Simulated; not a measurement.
composition Si7Ge, cell Si56Ge8, first heated far above this temperature, then brought to it, at a temperature that wasn't checked against the liquidus, so perhaps supercooled [in the run: it was liquid; mean temperature 1561 K (target 1480 K); density 2.92 g/cm³; one k-point, which a denser mesh shifts by 0.1 GPa in pressure and 0.11 eV/Å in forces]. The atoms began on random sites, so units and networks may differ from a laboratory melt's. Bonds are counted up to Ge-Ge 3.94 Å, Ge-Si 3.50 Å, Si-Si 3.30 Å.

What distribution of Si-Si-Si angles does PBE run with an electronic-structure code give?

mean 98°, standard deviation 33°.
| angle (°) | p (1/°) |
|---|---|
| 1.5 | 0.0000 |
| 4.5 | 0.0000 |
| 7.5 | 0.0000 |
| 10.5 | 0.0000 |
| 13.5 | 0.0000 |
| 16.5 | 0.0000 |
| 19.5 | 0.0000 |
| 22.5 | 0.0000 |
| 25.5 | 0.0000 |
| 28.5 | 0.0000 |
| 31.5 | 0.0000 |
| 34.5 | 0.0000 |
| 37.5 | 0.0000 |
| 40.5 | 0.0006 |
| 43.5 | 0.0030 |
| 46.5 | 0.0070 |
| 49.5 | 0.0100 |
| 52.5 | 0.0111 |
| 55.5 | 0.0109 |
| 58.5 | 0.0101 |
| 61.5 | 0.0092 |
| 64.5 | 0.0091 |
| 67.5 | 0.0087 |
| 70.5 | 0.0088 |
| 73.5 | 0.0091 |
| 76.5 | 0.0092 |
| 79.5 | 0.0097 |
| 82.5 | 0.0096 |
| 85.5 | 0.0099 |
| 88.5 | 0.0102 |
| 91.5 | 0.0103 |
| 94.5 | 0.0102 |
| 97.5 | 0.0101 |
| 100.5 | 0.0100 |
| 103.5 | 0.0101 |
| 106.5 | 0.0094 |
| 109.5 | 0.0094 |
| 112.5 | 0.0088 |
| 115.5 | 0.0089 |
| 118.5 | 0.0084 |
| 121.5 | 0.0083 |
| 124.5 | 0.0077 |
| 127.5 | 0.0074 |
| 130.5 | 0.0072 |
| 133.5 | 0.0068 |
| 136.5 | 0.0064 |
| 139.5 | 0.0062 |
| 142.5 | 0.0057 |
| 145.5 | 0.0053 |
| 148.5 | 0.0051 |
| 151.5 | 0.0047 |
| 154.5 | 0.0040 |
| 157.5 | 0.0037 |
| 160.5 | 0.0032 |
| 163.5 | 0.0029 |
| 166.5 | 0.0024 |
| 169.5 | 0.0018 |
| 172.5 | 0.0014 |
| 175.5 | 0.0007 |
| 178.5 | 0.0003 |
